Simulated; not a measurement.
**Step by step: reaction energy**

This concerns the reaction energy. Reaction: Mg (hcp) + 5 GaN (wurtzite) → Mg(GaN)5 (P3m1). The sign is products less reactants.

Mg(GaN)5 (P3m1), 11 atoms in the cell; this is a structure built by hand that this text hasn't matched to a measured one. Conventional cell: a = b = 3.193 Å, c = 15.304 Å, α = β = 90.00°, γ = 120.00°.

GaN (wurtzite, P6₃mc), 4 atoms in the cell. Conventional cell: a = 3.2184 Å, b = 3.2184 Å, c = 5.2432 Å, α = 90.00°, β = 90.00°, γ = 120.00°.

Setting: static, neutral cells (PAW) whose structures rest at the PBE level. The program runs with its default PAW set. Other levels take these structures. The lattices are those relaxed with PBE, so at other levels the solids can be strained. A dispersion term (D3(BJ), or D4 for r2SCAN) was computed beside these levels and is taken off wherever the name lacks it.

Total energies of the cells in eV, at zero smearing width. They compare only within one column; the weights balance every element.

| cell | atoms | weight | r2SCAN |
|---|---|---|---|
| Mg(GaN)5 (P3m1) | 11 | +2 | -22807.84073 |
| Mg (hcp) | 2 | −1 | -3852.81142 |
| GaN (wurtzite) | 4 | −5 | -8352.74405 |

r2SCAN: 2 × (-22807.84073) − (-3852.81142) − 5 × (-8352.74405) = 0.850 eV; dividing by 2 gives 0.43 eV.

What follows from the r2SCAN value: Per mole of the reaction as written, 0.425 eV × 96.485 = 41.0 kJ.
